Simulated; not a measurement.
**Bi in the A7 type structure (space group R-3m, No. 166)**

```
Bi
1.0
    2.26661     1.30863     3.88456
   -2.26661     1.30863     3.88456
    0.00000    -2.61726     3.88456
Bi
2
Direct
  0.23718   0.23718   0.23718
  0.76282   0.76282   0.76282
```

All numbers come from an electronic-structure code, PBE-D3(BJ), PAW, cutoff 420 eV, no spin-orbit coupling. Γ-centred 13×13×13 mesh, Fermi–Dirac width 0.05 eV.

```json
{
  "volume_per_atom": "34.57 Å³",
  "density": "10.04 g/cm³",
  "band_gap": "zero",
  "total_energy": "-12396.998 eV/atom (σ→0; compares only within this code and set-up)"
}
```

With Bi present, leaving out spin-orbit coupling can change the band edges. Whether these cells are dynamically stable was not tested.
